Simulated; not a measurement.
The starting structures come from a database of crystals and need not be the phases stable at ambient conditions.

# Evanescent states of TlIO₃ (R3m, not sure to be the ambient phase, 5 atoms a cell, 20.4 Å³ an atom, -4 GPa at this level) along the normal of (100) in hexagonal axes

Method: r2SCAN (plane waves, PAW).

No gap correction and no spin-orbit coupling.

Energies count from the valence-band top; κ is the least over a 6×4 mesh across the current.

```tsv
E (eV)	κ (1/Å)	where
0.09	0.163	off Γ
0.26	0.240	off Γ
0.42	0.283	off Γ
0.59	0.308	off Γ
0.77	0.322	off Γ
0.94	0.332	off Γ
1.10	0.337	off Γ
1.27	0.340	off Γ
1.45	0.340	off Γ
1.61	0.337	off Γ
1.78	0.332	off Γ
1.96	0.324	off Γ
2.12	0.311	off Γ
2.29	0.296	off Γ
2.46	0.278	off Γ
2.63	0.254	off Γ
2.81	0.226	off Γ
2.98	0.193	off Γ
3.15	0.149	off Γ
3.31	0.078	off Γ
```

How thick must the barrier be to attenuate the transmission by 10^8 when the electrodes' Fermi level lies at 1.61 eV?

d = 8 ln 10 / (2 × 0.337) = 27.3 Å.
